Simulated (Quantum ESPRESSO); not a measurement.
Checking a run of Quantum ESPRESSO on LaS (Pm-3m, 2 atoms in the cell). The aim is a self-consistent single point with DFT, LDA (PZ), plane waves, GBRV 1.5 ultrasoft (LDA) pseudopotentials.

Cell that was meant: a = 3.5755 Å, b = 3.5755 Å, c = 3.5755 Å, α = 90.00°, β = 90.00°, γ = 90.00°.

Part of the input:

```fortran
/
&electrons
  conv_thr = 1.0d-10,
  mixing_beta = 1.0,
  mixing_ndim = 1,
/
ATOMIC_SPECIES
La   138.9055  la_lda_v1.uspp.F.UPF
```

Output (repeated stretches shortened):

```
     Message from routine setup:
     using ibrav=0 with symmetry is DISCOURAGED, use correct ibrav instead
     G-vector sticks info
   [... lines left out ...]
        k(    2) = (   0.0000000   0.0000000   0.0833333), wk =   0.0069444
        k(    3) = (   0.0000000   0.0000000   0.1666667), wk =   0.0069444
   [... 81 lines left out ...]

     Dense  grid:    14771 G-vectors     FFT dimensions: (  32,  32,  32)

     Smooth grid:    10635 G-vectors     FFT dimensions: (  27,  27,  27)

     Initial potential from superposition of free atoms

     starting charge      16.9713, renormalised to      17.0000

     negative rho (up, down):  8.432E-02 0.000E+00
     Self-consistent Calculation

     iteration #  1     ecut=    40.00 Ry     beta= 1.00

---- Real-time Memory Report at c_bands before calling an iterative solver
           180 MiB given to the printing process from OS
            47 MiB allocation reported by mallinfo(arena+hblkhd)
------------------

     Threshold (ethr) on eigenvalues was too large:
     Diagonalizing with lowered threshold

---- Real-time Memory Report at c_bands before calling an iterative solver
           206 MiB given to the printing process from OS
   [... lines left out ...]
------------------

     negative rho (up, down):  5.982E-02 0.000E+00

     total energy              =    -126.59348122 Ry
     estimated scf accuracy    <          3.1E-10 Ry

     iteration # 16     ecut=    40.00 Ry     beta= 1.00

---- Real-time Memory Report at c_bands before calling an iterative solver
           208 MiB given to the printing process from OS
            53 MiB allocation reported by mallinfo(arena+hblkhd)
------------------
     c_bands:  1 eigenvalues not converged

     negative rho (up, down):  5.982E-02 0.000E+00
     End of self-consistent calculation

     the Fermi energy is    12.9301 ev

!    total energy              =    -126.59348122 Ry
     estimated scf accuracy    <          4.4E-11 Ry
     smearing contrib. (-TS)   =      -0.00071145 Ry
     internal energy E=F+TS    =    -126.59276977 Ry

     convergence has been achieved in  16 iterations

     negative rho (up, down):  5.982E-02 0.000E+00

     Forces acting on atoms (cartesian axes, Ry/au):

     atom    1 type  1   force =     0.00000000    0.00000000    0.00000000
     atom    2 type  2   force =     0.00000000    0.00000000    0.00000000

     Total force =     0.000000     Total SCF correction =     0.000000

     negative rho (up, down):  5.982E-02 0.000E+00
          total   stress  (Ry/bohr**3)                   (kbar)     P=      -54.97
  -0.00037367   0.00000000   0.00000000          -54.97        0.00        0.00
   0.00000000  -0.00037367   0.00000000            0.00      -54.97        0.00
   0.00000000   0.00000000  -0.00037367            0.00        0.00      -54.97

   JOB DONE.
```

Task: Is this run sound? If not, what is wrong?

Result: The converged result is sound, but the mixing settings are poor and cost extra iterations. The input holds unsuitable density mixing, which can do harm: too large a step with little history lets the density overshoot, and too small a step makes little progress in the iterations allowed. The run converged in 16 iterations, and against the sound input the free energy hardly moves (within 1 meV/atom) and the pressure stays at -5.50 GPa. The full log also holds: “c_bands:  2 eigenvalues not converged” and “c_bands:  3 eigenvalues not converged”. Such lines don't by themselves point to the mixing: the run with the sound input also logs an unconverged eigenvalue.

The sound input it was made from differs as follows (other fixes are possible):
```diff
-  mixing_beta = 1.0,
-  mixing_ndim = 1,
+  mixing_beta = 0.4,
```

With that input, the run converged in 11 iterations: free energy E − TS -1722.3921 eV; Fermi level (on the code's own zero) 12.93 eV; pressure -5.50 GPa (DFT, LDA (PZ), plane waves, GBRV 1.5 ultrasoft (LDA) pseudopotentials).

On the sound input: this is LaS in the CsCl-type structure, not its usual rock-salt one. The starting cell comes from a database of computed structures (which also holds hypothetical and non-ambient phases and stackings), without a prior relaxation at this level. With a pressure of about -5 GPa the cell is away from its equilibrium volume at this level.
